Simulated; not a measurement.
The reference is Mg$_{3}$Sb$_{2}$ (space group P-3m1, No. 164; a = 4.596 Å, c = 7.272 Å).

(Cell as relaxed with PBE.)

Levels (PAW): PBE (420 eV, without spin-orbit coupling); r2SCAN (500 eV, spin-orbit coupling left out).

Each level relaxes its own structure.

```json
[
 {"quantity": "volume per atom", "PBE": "26.60 Å³", "r2SCAN": "26.18 Å³"},
 {"quantity": "lattice parameter a", "PBE": "4.596 Å", "r2SCAN": "4.567 Å"},
 {"quantity": "lattice parameter c", "PBE": "7.272 Å", "r2SCAN": "7.247 Å"},
 {"quantity": "band gap", "PBE": "0.15 eV", "r2SCAN": "0.61 eV"},
 {"quantity": "gap character", "PBE": "indirect, Γ → k = (0, 0.417, 0.286) in the run's primitive reciprocal basis", "r2SCAN": "indirect, Γ → K"},
 {"quantity": "hole mass", "PBE": "0.061 mₑ along c, 1.1 mₑ across", "r2SCAN": "0.085 mₑ along c, 1.1 mₑ across"}
]
```

PBE's volume per atom lies 0.42 Å³ above r2SCAN's (1.6 %); PBE's lattice parameter a lies 0.029 Å above r2SCAN's (0.6 %); PBE's lattice parameter c lies 0.025 Å above r2SCAN's (0.3 %); PBE's band gap lies 0.46 eV below r2SCAN's; they disagree on the gap character. Neither level is exact; r2SCAN is the comparison here, not a measurement.

With Sb present, leaving out spin-orbit coupling can change the band edges. Masses are band curvatures over ±0.01 Å⁻¹ around the edge. Whether these cells are dynamically stable was not tested. The zero or small gap of Mg3Sb2 can change with the level of theory.
